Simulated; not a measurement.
Cell and atoms of amorphous La12Al12O36:

```yaml
crystal:
  lattice:
    - [9.43449, 0.00000, 0.00000]
    - [0.00000, 9.43449, 0.00000]
    - [0.00000, 0.00000, 9.43449]
  atoms:
    - { symbol: La, position: [0.40048, 0.15569, 0.26914] }
    - { symbol: La, position: [0.62147, 0.68346, 0.68928] }
    - { symbol: La, position: [0.95404, 0.91532, 0.12321] }
    - { symbol: La, position: [0.60940, 0.79650, 0.28896] }
    - { symbol: La, position: [0.83304, 0.36516, 0.67656] }
    - { symbol: La, position: [0.30307, 0.91974, 0.93310] }
    - { symbol: La, position: [0.45750, 0.56548, 0.00931] }
    - { symbol: La, position: [0.72152, 0.25228, 0.06221] }
    - { symbol: La, position: [0.94799, 0.63282, 0.42379] }
    - { symbol: La, position: [0.12104, 0.31232, 0.99401] }
    - { symbol: La, position: [0.29504, 0.87764, 0.53370] }
    - { symbol: La, position: [0.90176, 0.97125, 0.67523] }
    - { symbol: Al, position: [0.80655, 0.58287, 0.04551] }
    - { symbol: Al, position: [0.05505, 0.24954, 0.37579] }
    - { symbol: Al, position: [0.64071, 0.96301, 0.92811] }
    - { symbol: Al, position: [0.19173, 0.19862, 0.66090] }
    - { symbol: Al, position: [0.42910, 0.23005, 0.83549] }
    - { symbol: Al, position: [0.25093, 0.52540, 0.69490] }
    - { symbol: Al, position: [0.77057, 0.08667, 0.35917] }
    - { symbol: Al, position: [0.61949, 0.42482, 0.35452] }
    - { symbol: Al, position: [0.24206, 0.77139, 0.22601] }
    - { symbol: Al, position: [0.28955, 0.48023, 0.36397] }
    - { symbol: Al, position: [0.00961, 0.69319, 0.80452] }
    - { symbol: Al, position: [0.59516, 0.10035, 0.62019] }
    - { symbol: O, position: [0.68367, 0.51570, 0.89846] }
    - { symbol: O, position: [0.16556, 0.13570, 0.48591] }
    - { symbol: O, position: [0.69552, 0.00656, 0.19303] }
    - { symbol: O, position: [0.09357, 0.52725, 0.80109] }
    - { symbol: O, position: [0.37834, 0.33389, 0.99025] }
    - { symbol: O, position: [0.11673, 0.84364, 0.74708] }
    - { symbol: O, position: [0.63642, 0.94522, 0.73102] }
    - { symbol: O, position: [0.44206, 0.38274, 0.39296] }
    - { symbol: O, position: [0.51164, 0.09850, 0.96706] }
    - { symbol: O, position: [0.88457, 0.69732, 0.65718] }
    - { symbol: O, position: [0.33374, 0.60998, 0.23647] }
    - { symbol: O, position: [0.21502, 0.56618, 0.51419] }
    - { symbol: O, position: [0.16195, 0.08208, 0.05206] }
    - { symbol: O, position: [0.11630, 0.81075, 0.35716] }
    - { symbol: O, position: [0.18433, 0.34453, 0.27157] }
    - { symbol: O, position: [0.55808, 0.80322, 0.98443] }
    - { symbol: O, position: [0.90602, 0.41556, 0.04866] }
    - { symbol: O, position: [0.84141, 0.69219, 0.20648] }
    - { symbol: O, position: [0.32224, 0.08478, 0.74387] }
    - { symbol: O, position: [0.29725, 0.34383, 0.71800] }
    - { symbol: O, position: [0.70622, 0.51533, 0.49495] }
    - { symbol: O, position: [0.48328, 0.05761, 0.47849] }
    - { symbol: O, position: [0.97375, 0.38069, 0.48086] }
    - { symbol: O, position: [0.02400, 0.20204, 0.74838] }
    - { symbol: O, position: [0.63870, 0.50843, 0.18204] }
    - { symbol: O, position: [0.58788, 0.25040, 0.73561] }
    - { symbol: O, position: [0.88924, 0.72642, 0.94203] }
    - { symbol: O, position: [0.16406, 0.76956, 0.05872] }
    - { symbol: O, position: [0.76734, 0.15106, 0.54911] }
    - { symbol: O, position: [0.49196, 0.75348, 0.50096] }
    - { symbol: O, position: [0.37999, 0.63910, 0.77275] }
    - { symbol: O, position: [0.36983, 0.90756, 0.24509] }
    - { symbol: O, position: [0.66229, 0.24765, 0.30190] }
    - { symbol: O, position: [0.93573, 0.14427, 0.27677] }
    - { symbol: O, position: [0.81522, 0.04093, 0.93322] }
    - { symbol: O, position: [0.80279, 0.90400, 0.43430] }
```

All values below come from PBE, scalar-relativistic without spin-orbit coupling (plane waves to 420 eV, PAW). Neutral PBE cell, relaxed on the zone centre alone; sampling for pressure and energy: a 2×2×2 Γ-centred mesh; Fermi-Dirac width 0.02 eV; no spin polarisation.

It comes from a melt-quench run on a machine-learned potential (CHGNet), relaxed afterwards by DFT. O atoms were pushed apart under 1.9 Å during the dynamics, to hinder bonds among them. The hot cell started wider than the set density and was brought back towards it in steps. It is the lowest in DFT energy of 2 quenches. It is a model cell: composition and starting density were chosen by hand, and all elements were melted together. No dispersion term was used. A short ab initio anneal came between quench and relaxation. Its density started from a set value of 5.46 and ended at 5.08 g/cm³. Cooling (nominally 410 K/ps over its main leg) ran many orders faster than in experiment, which tends to leave more defects and strain. A cell of this size samples the disorder only roughly. The volume was free in the relaxation, at fixed shape.

### Question
Give the pressure, the energy against reference phases and the spacing of the highest filled and lowest empty levels.

### Answer

| Property | Result |
|---|---|
| Pressure on a 2×2×2 Γ-centred mesh | 0.05 GPa |
| Largest force and stress component on that mesh (the relaxation ran on the zone centre alone) | 0.08 eV/Å and 1.7 GPa |
| Energy relative to rhombohedral LaAlO3 (lowest mix at this level among the phases computed, not always the ambient ones) | 0.155 eV/atom |
| Level gap on a 2×2×2 Γ-centred mesh (PBE) | 3.72 eV |
| Level gap at the zone centre (PBE) | 3.75 eV |
| Distance between the nearest levels spread over more than a fifth of the atoms or a third of the atoms of their main element (six at least) (PBE, zone centre) | 3.99 eV |

### Question
At PBE and the zone centre, how localised are the states just below and above the Fermi level (participation number: the atoms over which a state spreads)?

### Answer
The highest filled state is spread over 5.5 atoms' worth, largest on O60, with weights by element (charge in smoothed Voronoi cells) O 0.92, La 0.06, Al 0.02. The lowest empty state is spread over 17.6 atoms' worth, largest on La8, with weights by element (charge in smoothed Voronoi cells) La 0.52, O 0.41, Al 0.08.

At PBE the levels at the filled edge of the gap are localised (band-tail or defect states).

Cut-offs for bonds: La-La 3.96 Å, La-Al 3.31 Å, La-O 3.50 Å, Al-Al 2.66 Å, Al-O 2.30 Å, O-O 1.58 Å. Two cations that share two anions don't count as bonded, nor two that share one unless they lie closer than La-La 3.85 Å, La-Al 3.22 Å, Al-Al 2.59 Å.
